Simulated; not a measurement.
**One structure in several materials: (110) film, 8 layers, bare**

All values below come from PBE (plane waves to 420 eV, PAW).

Model cells with vacuum, each cut from its own PBE crystal and relaxed in the symmetry of the start; in-plane lattice held, smallest surface cell. Spin was allowed only where a name says so.

Scalar-relativistic, no spin-orbit coupling.

| material | gap (eV) |
|---|---|
| InAs (zinc blende) | … |
| BP (zinc blende) | 0.42 |
| GaN (zinc blende, the less common polytype) | 1.43 |
| SiC (zinc blende, 3C) | 0.37 |
| BAs (zinc blende) | 0.35 |
| AlN (zinc blende, the less common polytype) | … |
| InP (zinc blende) | 0.88 |
| ZnS (zinc blende) | 2.23 |
| GaP (zinc blende) | 1.18 |

Q: Complete the blanks.

A: 
- InAs (zinc blende), gap (eV): 0.33
- AlN (zinc blende, the less common polytype), gap (eV): 2.66
